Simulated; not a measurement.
**Several settings converged on LaB₆ (P4mm, 7 atoms in the cell)**

```
LaB6
1.0
    4.14752     0.00000     0.00000
    0.00000     4.14752     0.00000
    0.00000     0.00000     4.14752
La B
1 6
Direct
  0.00000   0.00000   0.01205
  0.80100   0.50000   0.50000
  0.50000   0.19900   0.50000
  0.50000   0.80100   0.50000
  0.19900   0.50000   0.50000
  0.50000   0.50000   0.80100
  0.50000   0.50000   0.19900
```

Base method: PBE (plane waves, PAW).

Base settings: basis.ecutwfc = 420 eV; kpoints.mp_grid.grid = 8 8 8; hamiltonian.xc = pbe; hamiltonian.pseudopotentials = {kind: paw} (the program's default PAW files); scf.occupations.method = fermi_dirac; scf.occupations.width = 0.1 eV.

The count of work is k-points × plane waves × bands × iterations; it is no time. 

**The k-point mesh at a smearing width of 0.05 eV**

In this ladder: scf.occupations.width = 0.05 eV.

The second cell is the first with its lattice scaled by 0.98.

Only quantities that move along the ladder and can be compared are tabulated.

```tsv
kpoints.mp_grid.grid	free energy less the last step's (meV/atom)	energy of the compressed cell less the first (meV/atom)	pressure (GPa)	largest difference of a force vector from the last step's (eV/Å)	count of work / last
3 3 3	26.97	27.38	1.54	0.105	0.011
4 4 4	7.54	25.42	1.01	0.056	0.033
5 5 5	2.47	24.94	0.87	0.005	0.033
6 6 6	0.53	24.96	0.87	0.011	0.073
7 7 7	2.19	25.22	0.94	0.013	0.073
9 9 9	0.13	25.01	0.88	0.005	0.14
11 11 11	-0.55	24.94	0.86	0.003	0.23
16 16 16	0.07	25.01	0.88	0.001	0.74
19 19 19	0.00	24.99	0.88	0.000	1.0
```

Coarsest kpoints.mp_grid.grid that holds the forces within 0.01 eV/Å of the last step, with all finer ones: 9 9 9, at 0.14 of the last step's count of work; the step before is off by 0.013 eV/Å.

Coarsest kpoints.mp_grid.grid that holds the pressure within 0.5 GPa of the last step, with all finer ones: 4 4 4, at 0.033 of the last step's count of work; the step before is off by 0.66 GPa.

Coarsest kpoints.mp_grid.grid that holds the energy of the compressed cell less the first within 1 meV/atom of the last step, with all finer ones: 4 4 4, at 0.033 of the last step's count of work; the step before is off by 2.4 meV/atom.

The energy difference between the two cells stays within 1 meV/atom of the last step's from 4 4 4 on, the total only from 9 9 9 on: much of the error is common to both cells and cancels.

**The width of Gaussian smearing**

In this ladder: kpoints.mp_grid.grid = 13 13 13; scf.occupations.method = gaussian.

Narrow widths need finer meshes than wide ones, so the last steps can hold mesh noise.

Only quantities that move along the ladder and can be compared are tabulated; pressure and forces are left out, as mesh noise rules them at narrow widths.

```csv
scf.occupations.width,free energy less the last step's (meV/atom),energy extrapolated to zero width less the last step's (meV/atom)
1 eV,-33.05,1.64
0.5 eV,-7.95,0.06
0.3 eV,-2.78,0.04
0.2 eV,-1.17,0.03
0.1 eV,-0.22,-0.01
0.05 eV,0.00,0.00
```

Widest scf.occupations.width that holds the free energy within 5 meV/atom of the last step, with all finer ones: 0.3 eV; the step before is off by 7.9 meV/atom.

Widest scf.occupations.width that holds the energy extrapolated to zero width within 0.5 meV/atom of the last step, with all finer ones: 0.5 eV; the step before is off by 1.6 meV/atom.

The extrapolation to zero width removes most of the smearing's effect on the energy.

On the base run: the starting cell has typed, rounded lattice constants, without a prior relaxation at this level. Its lattice was rescaled by up to half a per cent. One atom was moved a little off its site on purpose. The program's pressure includes its estimate of the finite-basis (Pulay) stress.

Left out of this page: 2 runs of the series outside the window shown, repeating another row's setting, or not comparable.

Keys are those of the program.
